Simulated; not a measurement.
**Effect of biaxial strain +1.25 %, plane normal [111], relaxed out of plane on CuI**

The reference is CuI in the zinc blende structure (space group F-43m, No. 216; a = 5.862 Å). Axes: x, y, z lie along the cube axes.

Now apply this change: biaxial strain +1.25 %, plane normal [111], relaxed out of plane (Cartesian); in-plane vectors clamped, the third vector and the atoms free.

Calculations: Kohn–Sham DFT with the LDA functional, run with PAW and 420 eV plane waves, no spin-orbit coupling. Γ-centred 10×10×10 mesh, Fermi–Dirac width 0.05 eV.

| quantity | base | changed | shift |
|---|---|---|---|
| volume per atom | 25.18 Å³ | 25.55 Å³ | +0.37 Å³ |
| space group | F-43m (No. 216) | R3m (No. 160) | – |
| shortest interatomic distance | 2.538 Å | 2.547 Å | +0.009 Å |
| energy relative to the base (free energy F) | 0 meV/atom | +2.4 meV/atom | +2.4 meV/atom |
| band gap | 1.22 eV | 1.15 eV | -0.07 eV |
| gap character | direct at Γ | direct at Γ | – |
| electron mass | 0.14 mₑ (at Γ) | 0.15 mₑ out of plane, 0.13 mₑ in plane (at Γ) | – |
| hole mass | – | 0.15 mₑ out of plane, 1.9 mₑ in plane (at Γ) | – |
| valence-band top at Γ (three highest levels, from the VBM) | 0.00, 0.00, 0.00 eV | 0.00, -0.04, -0.04 eV | – |
| valley order (the lowest conduction-band minima on the path, energy above the VBM, named in the base's zone) | Γ 1.22 eV; L along ⟨111⟩ 2.12 eV; X along ⟨100⟩ 2.41 eV | Γ 1.15 eV; L along [111] 1.92 eV; L along [1-1-1] 2.13 eV; X along [001] 2.38 eV | – |
| out-of-plane strain | – | -1.02 % | – |
| ratio −ε⊥/ε∥ | – | 0.82 | – |
| mean in-plane stress (compression positive) | – | -1.2 GPa | – |

With I present, leaving out spin-orbit coupling can change the band edges. Masses are band curvatures over ±0.01 Å⁻¹ around the edge. Whether these cells are dynamically stable was not tested. All final runs are without spin polarisation.
